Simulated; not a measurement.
Consider ZrSi$_{2}$ (space group Cmcm, No. 63).

```
ZrSi2
1.0
    1.85222    -7.39608     0.00000
    1.85222     7.39608     0.00000
    0.00000     0.00000     3.67894
Si Zr
4 2
Direct
  0.94684   0.05316   0.75000
  0.05316   0.94684   0.25000
  0.24979   0.75021   0.75000
  0.75021   0.24979   0.25000
  0.60537   0.39463   0.75000
  0.39463   0.60537   0.25000
```

Cartesian axes are those of the cell as printed.

Method: PBE, PAW, 420 eV (spin-orbit coupling left out).

Strains are applied to the cell and any free atomic positions relax; under biaxial strain the out-of-plane vector relaxes too.

One change was made to it. Results:

```csv
quantity,base,after
"pressure (mean of the normal stresses, compression positive)",0.0 GPa,-1.6 GPa
energy relative to the base (free energy F),0 meV/atom,+1.9 meV/atom
```

Problem. What was done to the base?
A) isotropic strain +5.99 %
B) strain tensor (xx, yy, zz, yz, xz, xy) = (−0.58, −1.09, +1.73, +0.48, −1.32, +0.80) %
C) uniaxial strain ε_xx = +1.25 %
D) biaxial strain −2.90 %, plane normal [001], relaxed out of plane

Solution. C, uniaxial strain ε_xx = +1.25 %. For comparison, the energy relative to the base in the other runs: isotropic strain +5.99 % gives +179 meV/atom; biaxial strain −2.90 %, plane normal [001], relaxed out of plane gives +23 meV/atom; strain tensor (xx, yy, zz, yz, xz, xy) = (−0.58, −1.09, +1.73, +0.48, −1.32, +0.80) % gives +10 meV/atom.

Without a gap, meshes like the base's 13×13×13 leave anisotropic stresses uncertain by several tenths of a GPa, and small strain energies with them. No phonon test of stability was made. All final runs are without spin polarisation.
